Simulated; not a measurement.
Troubleshooting the program: a failed run on Li (Im-3m, 1 atom in the cell). The aim is a self-consistent single point with DFT, PBE, plane waves, default PAW files.

Cell that was meant: a = 2.9487 Å, b = 2.9487 Å, c = 2.9487 Å, α = 109.47°, β = 109.47°, γ = 109.47°.

Part of the input:

Input:
```yaml
    kind: paw
scf:
  occupations:
    method: fixed
output:
  forces: true
  eigenvalues: true
```

Output, abridged:

```
Error: inconsistent input (scf.occupations.method, magnetization): a σ = 0 step fill (method: fixed, or a smearing width below the step floor) cannot realise an odd electron count (3) without a locked total moment — the per-k integer fill puts the same N_el/2 bands in each spin channel; set magnetization.spin_polarized: true with magnetization.spin_locking.lock_magnetization: hard and an odd magnetization.initial_magnetization (the unpaired electron then fills one channel), or use a smearing method with a finite width, such as fermi_dirac
```

Question: From the messages shown, name the fault and mend the input.

Answer: The fault is an odd electron count with paired, fixed occupations; here the program stops on it instead of giving results. To fix it, use a smearing, as suits a metal. Two spin channels with a locked odd total moment would also get past this check, but would force a magnetic moment on Li, which is a non-magnetic metal. The program stopped before any SCF iteration.

The sound input it was made from differs as follows (other fixes are possible):
```diff
-    method: fixed
+    method: methfessel_paxton
+    width: 0.0037 Ry
```

With that input, the run converged in 3 iterations: free energy E − TS (on the zero of these files) -204.6839 eV; Fermi level (on the code's own zero) 1.10 eV; pressure 0.40 GPa (DFT, PBE, plane waves, default PAW files).

On the sound input: the starting cell comes from a database of computed structures (which also holds hypothetical and non-ambient phases and stackings), without a prior relaxation at this level. Its lattice was rescaled by a random factor within 2.5 % of one. The program's pressure includes its estimate of the finite-basis (Pulay) stress.
